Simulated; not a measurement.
Input:

End structure of a Mo slab with (110) faces (20 atoms a cell, 5 planes), at the in-plane lattice given:

```
CELL_PARAMETERS angstrom
      6.30000     0.00000     0.00000
      3.15000     4.45477     0.00000
      0.00000     0.00000    27.50000
ATOMIC_POSITIONS crystal
  Mo 0.00000 0.00000 0.29091
  Mo 0.50000 0.00000 0.29091
  Mo 0.00000 0.50000 0.29091
  Mo 0.50000 0.50000 0.29091
  Mo 0.75000 0.50000 0.37190
  Mo 0.25000 0.50000 0.37190
  Mo 0.75000 0.00000 0.37190
  Mo 0.25000 0.00000 0.37190
  Mo 0.00021 0.00000 0.45348
  Mo 0.50022 0.00001 0.45348
  Mo 0.00034 0.50001 0.45347
  Mo 0.50036 0.50002 0.45348
  Mo 0.75045 0.50003 0.53533
  Mo 0.25045 0.50003 0.53533
  Mo 0.75041 0.00003 0.53533
  Mo 0.25040 0.00006 0.53533
  Mo 0.00053 0.00003 0.61312
  Mo 0.50056 0.99997 0.61312
  Mo 0.00059 0.50010 0.61313
  Mo 0.50058 0.50011 0.61313
```

Model: 20-atom slab, 6x7x1 mesh, Fermi-Dirac 0.1 eV, dipole correction, 8 atoms held, the rest relaxed; started from hand-built positions of the bare slab, free host atoms shaken by 0.03 Å; no spin, no spin-orbit, no U.

Task: What is the computed work function of the top face (PBE run with an electronic-structure code)?

Result: 4.54 eV
